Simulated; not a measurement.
CdI2 (P6₃mc, No. 186, 6 atoms in the cell; start mp-28248; a measured phase of this formula has another space group) was calculated with LDA (PAW).

Numerical settings: plane-wave cutoff 500 eV, 12×12×4 k mesh (along the axes of the cell as run), gaussian smearing 0.02 eV, scalar-relativistic PAW data made under PBE.

Cell (relaxed at this level):

```xyz
6
Lattice="4.1635 0.0000 0.0000 -2.0818 3.6057 0.0000 0.0000 0.0000 13.3078" Properties=species:S:1:pos:R:3 pbc="T T T"
Cd     0.0000     2.4038     6.6534
Cd     2.0818     1.2019    -0.0005
I      0.0000     0.0000     8.3453
I      0.0000     0.0000     1.6914
I      2.0818     1.2019     4.9631
I      0.0000     2.4038    11.6170
```

Q: Give the computed band gap.

A: 
- band gap = 2.00 eV (on the SCF k mesh)

Note: the relaxation could not lower the start's symmetry, so the cell can be a saddle point above a distorted one.

Spin–orbit coupling is not included; with these elements it can move the gap by several tenths of an eV or more.

Static lattice: no zero-point or thermal effects.

The result took about 4 core-minutes (a rough figure).

A start named mp-… is a Materials Project structure, which need not be a measured phase.

The program is a first-principles code.
